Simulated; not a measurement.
**Li2Se under a change: tensor shear ε_xy = +2.00 %**

Start from Li2Se in the anti-fluorite structure (space group Fm-3m, No. 225; a = 5.945 Å). Axes: x, y, z lie along the cube axes.

One thing is altered: a pure shear with ε_xy = ε_yx = 0.0200; the atoms relax in the strained cell.

All numbers come from PBEsol, PAW, 420 eV (without spin-orbit coupling). Settings: 10×10×10 k-points, 0.05 eV Fermi–Dirac smearing.

- Volume per atom = 17.50 Å³ (base 17.51 Å³)
- Space group = Immm (No. 71) (base Fm-3m (No. 225))
- Energy relative to the base (free energy F) = +2.5 meV/atom
- Pressure (mean of the normal stresses, compression positive) = 0.4 kbar (base 0.0 kbar)
- Band gap = 2.72 eV (base 2.82 eV)
- Gap character = indirect, Γ → X
- Smallest direct gap = 3.25 eV (base 3.36 eV)
- Valence-band top at Γ (three highest levels, from the VBM) = 0.00, -0.09, -0.17 eV (base 0.00, 0.00, 0.00 eV)
- Stress (xx, yy, zz, yz, xz, xy; compression positive) = (0.04, 0.04, 0.05, 0.00, 0.00, -1.14) GPa

Final structure:

```
CELL_PARAMETERS angstrom
      0.05945     2.97241     2.97241
      2.97241     0.05945     2.97241
      3.03186     3.03186     0.00000
ATOMIC_POSITIONS crystal
  Li 0.24706 0.24706 0.25294
  Li 0.75294 0.75294 0.74706
  Se 0.00000 0.00000 0.00000
```

Whether these cells are dynamically stable was not tested. k-point labels follow each cell's own Brillouin zone.
